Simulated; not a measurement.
Start of a relaxation of Pb-slab on SnS2 (a run towards one local minimum of the spacing) (SnS2 octahedral (1T); facing atoms over hollows or bridges; layers strained to one cell):

```xyz
7
Lattice="3.6643 0.0000 0.0000 -1.8321 3.1734 0.0000 0.0000 0.0000 32.4510" Properties=species:S:1:pos:R:3 pbc="T T T"
S      1.8321     1.0578     9.0000
Sn     0.0000     0.0000    10.4800
S      0.0000     2.1156    11.9600
Pb     1.8321     1.0578    14.8600
Pb     0.0000     2.1156    17.7237
Pb     0.0000     0.0000    20.5873
Pb     1.8321     1.0578    23.4510
```

Level of theory: PBE+D3(BJ) (plane waves to 420 eV, PAW). Spin–orbit coupling is left out. Its k-point mesh 15×15×1, Fermi–Dirac width 0.05 eV. A dipole correction is on.

Held fixed: the whole cell; x and y of atoms 6, 7 are held; free forces relaxed under 0.012 eV/Å.

### Question
What does it relax into, and how much energy is released?

### Answer
The energy falls by 0.039 eV, and the end has space group P3m1, which the start had and the run cannot lower; the largest move of an atom within the cell is 0.163 Å (Pb7).

```xyz
7
Lattice="3.6643 0.0000 0.0000 -1.8321 3.1734 0.0000 0.0000 0.0000 32.4510" Properties=species:S:1:pos:R:3 pbc="T T T"
S      1.8321     1.0578     9.0464
Sn     0.0000     0.0000    10.5206
S      0.0000     2.1156    12.0638
Pb     1.8321     1.0578    14.8518
Pb     0.0000     2.1156    17.7634
Pb     0.0000     0.0000    20.5279
Pb     1.8321     1.0578    23.2879
```
